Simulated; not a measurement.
Consider interstitial Li in TiO2 (Pbcn), charge state +1. Calculation: PBE, PAW (plane waves to 420 eV).

Settings: 96 host sites, the relaxed PBE lattice, the Γ point alone, smearing 0.01 eV, spin-restricted, no image-charge correction. No zero-point or tunnelling terms. The charge state is imposed; whether it is stable for some Fermi level was not computed. Sites that were not tried may lie lower.

The step: Li moves alone to another site; the atom moves 2.77 Å along (0.00, 0.23, -0.50) of the unit cell; the moving atom starts with neighbours 2 O at 1.95, 2 O at 1.97, 2 O at 2.01; 2 Ti at 2.49 Å and ends with 2 O at 1.95, 2 O at 1.97, 2 O at 2.01; 2 Ti at 2.49 Å. On the band's own sampling the forward barrier is 1.10 eV. Harmonic modes of the moving Li atom alone, all others held, come from finite differences of 0.015 Å. The program found a first-order saddle point.

**Question.** Which three frequencies does the atom have at the start and at the saddle point?

**Answer.** start 12.4, 15.2, 18.3 THz; saddle point 5.9i, 11.7 and 28.1 THz.

**Question.** What attempt frequency and zero-point change of the barrier follow from these modes alone, and what classical rate at 500 K?

**Answer.** ν = (12.4 × 15.2 × 18.3) / (11.7 × 28.1) ≈ 10 THz. The zero-point energy changes the barrier by h/2 × (39.8 − 45.9) THz = -0.013 eV. The classical rate is ν exp(−1.10/0.0431) ≈ 90 s⁻¹. One atom's modes give a rough prefactor, not that of the whole cell.
